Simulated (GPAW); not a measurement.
**Short convergence ladders for CaO (Fm-3m, 2 atoms in the cell)**

```
CaO
1.0
    0.00000     2.41222     2.41222
    2.41222     0.00000     2.41222
    2.41222     2.41222     0.00000
Ca O
1 1
Direct
  0.00000   0.00000   0.00000
  0.50000   0.50000   0.50000
```

Base method: PBE, GPAW PAW datasets PBE (gpaw-data 1.0.1) (plane waves; GPAW 25.7.0).

Base settings: mode = pw; ecut = 950 eV; xc = PBE; kpts = 6 6 6; mesh shift (steps) = 0 0 0; occupations.name = fermi-dirac; occupations.width = 0.02 eV; nbands = -6; convergence.density = 1e-05 e/electron; convergence.energy = 1e-05 eV/electron.

Core times come from one kind of shared machine, to one figure; runs under 30 s give none.

**Zone-centre phonons against the cutoff**

In this ladder: occupations.width = 0 eV; symmetry.symmorphic = default; symmetry.tolerance = default; symmetry.point_group = false; displacement = 0.02 Å.

The mesh stays at the base's, so the ladder's end is converged at best in this setting alone.

Frequencies are those of the unrelaxed cell, without the LO-TO term of polar crystals.

Only quantities that move along the ladder and can be compared are tabulated.

```csv
ecut,highest zone-centre frequency (cm⁻¹),core time / last (rough)
475 eV,270.8,0.5
570 eV,264.2,0.3
665 eV,265.0,1
810 eV,265.9,0.9
950 eV,265.7,1
```

Coarsest ecut that holds the highest zone-centre frequency within 1 cm⁻¹ of the last step, with all finer ones: 665 eV; the step before is off by 1.5 cm⁻¹.

**The force threshold of a relaxation**

On CaO (I4mm, 2 atoms in the cell): one atom moved by 0.15 angstrom.

In this ladder: optimizer = LBFGS.

The mesh stays at the base's, so the ladder's end is converged at best in this setting alone.

Only quantities that move along the ladder and can be compared are tabulated.

```csv
fmax,free energy less the last step's (meV/atom),largest force left (eV/Å),relaxation steps,core time / last (rough)
0.2 eV/Å,0.60,0.0861,2,0.7
0.05 eV/Å,0.01,0.0108,3,1
0.02 eV/Å,0.01,0.0108,3,0.7
0.001 eV/Å,0.00,0.0009,7,1
```

Coarsest fmax that holds the free energy within 0.1 meV/atom of the last step, with all finer ones: 0.05 eV/Å; the step before is off by 0.60 meV/atom.

Coarsest fmax that holds the largest force left within 0.02 eV/Å of the last step, with all finer ones: 0.05 eV/Å; the step before is off by 0.085 eV/Å.

On the base run: the starting cell has typed, rounded lattice constants, without a prior relaxation at this level. Its lattice was rescaled by up to half a per cent.
